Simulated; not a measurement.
Start of a relaxation of Ga(As,Sb) alloy cell Ga2AsSb (zinc blende start), prepared with a machine-learned potential:

```yaml
crystal:
  lattice:
    - [-5.98327, 5.98351, 5.98377]
    - [5.98347, -5.98348, 5.98393]
    - [5.98310, 5.98331, -5.98373]
  atoms:
    - { symbol: Ga, position: [0.99798, 0.24888, 0.74885] }
    - { symbol: Ga, position: [0.98965, 0.48840, 0.48832] }
    - { symbol: Ga, position: [0.01143, 0.74975, 0.26264] }
    - { symbol: Ga, position: [0.24996, 0.01142, 0.75140] }
    - { symbol: Ga, position: [0.00207, 0.00080, 0.98714] }
    - { symbol: Ga, position: [0.23599, 0.23720, 0.49820] }
    - { symbol: Ga, position: [0.23662, 0.49863, 0.23725] }
    - { symbol: Ga, position: [0.49812, 0.74860, 0.74980] }
    - { symbol: Ga, position: [0.25111, 0.73741, 0.99888] }
    - { symbol: Ga, position: [0.50150, 0.01424, 0.51408] }
    - { symbol: Ga, position: [0.51104, 0.26252, 0.24908] }
    - { symbol: Ga, position: [0.75007, 0.48612, 0.73739] }
    - { symbol: Ga, position: [0.48880, 0.48885, 0.00155] }
    - { symbol: Ga, position: [0.76334, 0.75070, 0.51251] }
    - { symbol: Ga, position: [0.76360, 0.01176, 0.26463] }
    - { symbol: Ga, position: [0.74979, 0.26488, 0.99914] }
    - { symbol: As, position: [0.24109, 0.48866, 0.99170] }
    - { symbol: Sb, position: [0.23896, 0.74909, 0.74291] }
    - { symbol: As, position: [0.24978, 0.00091, 0.50545] }
    - { symbol: As, position: [0.49902, 0.24716, 0.99588] }
    - { symbol: Sb, position: [0.25209, 0.25338, 0.25114] }
    - { symbol: Sb, position: [0.49767, 0.48995, 0.74880] }
    - { symbol: Sb, position: [0.50034, 0.75138, 0.49443] }
    - { symbol: Sb, position: [0.75465, 0.01233, 0.00351] }
    - { symbol: Sb, position: [0.50174, 0.00524, 0.25475] }
    - { symbol: As, position: [0.75707, 0.25047, 0.75337] }
    - { symbol: As, position: [0.75443, 0.49896, 0.49920] }
    - { symbol: Sb, position: [0.99784, 0.74470, 0.99911] }
    - { symbol: Sb, position: [0.75192, 0.74689, 0.25297] }
    - { symbol: As, position: [0.00337, 0.00747, 0.74658] }
    - { symbol: As, position: [0.00244, 0.25648, 0.50983] }
    - { symbol: As, position: [0.99651, 0.49678, 0.24954] }
```

Level of theory: PBE (plane waves to 420 eV, PAW). No spin–orbit coupling. Its k-point mesh 3×3×3, Fermi–Dirac width 0.01 eV.

Held fixed: nothing of the cell; free forces relaxed under 0.03 eV/Å.

Task: What does it relax into, and how much energy is released?

Result: The energy falls by 0.068 eV, and the end has space group P1.

```yaml
crystal:
  lattice:
    - [-5.97686, 5.98054, 5.97721]
    - [5.98422, -5.98440, 5.98844]
    - [5.97706, 5.98460, -5.98107]
  atoms:
    - { symbol: Ga, position: [0.99542, 0.24750, 0.74764] }
    - { symbol: Ga, position: [0.99067, 0.48743, 0.48718] }
    - { symbol: Ga, position: [0.01275, 0.75043, 0.26349] }
    - { symbol: Ga, position: [0.25133, 0.01270, 0.75358] }
    - { symbol: Ga, position: [0.00308, 0.99970, 0.98582] }
    - { symbol: Ga, position: [0.23440, 0.23632, 0.49688] }
    - { symbol: Ga, position: [0.23547, 0.49891, 0.23816] }
    - { symbol: Ga, position: [0.49858, 0.74805, 0.75007] }
    - { symbol: Ga, position: [0.25264, 0.73650, 0.99991] }
    - { symbol: Ga, position: [0.50174, 0.01564, 0.51581] }
    - { symbol: Ga, position: [0.51089, 0.26268, 0.24783] }
    - { symbol: Ga, position: [0.74996, 0.48549, 0.73597] }
    - { symbol: Ga, position: [0.48840, 0.48982, 0.00228] }
    - { symbol: Ga, position: [0.76405, 0.75054, 0.51379] }
    - { symbol: Ga, position: [0.76402, 0.01149, 0.26477] }
    - { symbol: Ga, position: [0.74913, 0.26568, 0.99809] }
    - { symbol: As, position: [0.24167, 0.48967, 0.99455] }
    - { symbol: Sb, position: [0.24320, 0.74851, 0.74558] }
    - { symbol: As, position: [0.24984, 0.00223, 0.50641] }
    - { symbol: As, position: [0.50010, 0.25312, 0.99851] }
    - { symbol: Sb, position: [0.25007, 0.25180, 0.24865] }
    - { symbol: Sb, position: [0.49647, 0.49073, 0.74784] }
    - { symbol: Sb, position: [0.49998, 0.75199, 0.49769] }
    - { symbol: Sb, position: [0.75428, 0.00932, 0.00215] }
    - { symbol: Sb, position: [0.50291, 0.00523, 0.25508] }
    - { symbol: As, position: [0.75272, 0.25213, 0.75155] }
    - { symbol: As, position: [0.75402, 0.49767, 0.49737] }
    - { symbol: Sb, position: [0.00014, 0.74495, 0.99830] }
    - { symbol: Sb, position: [0.75304, 0.74823, 0.25485] }
    - { symbol: As, position: [0.00327, 0.00487, 0.74723] }
    - { symbol: As, position: [0.99989, 0.25196, 0.50533] }
    - { symbol: As, position: [0.99586, 0.49869, 0.24764] }
```
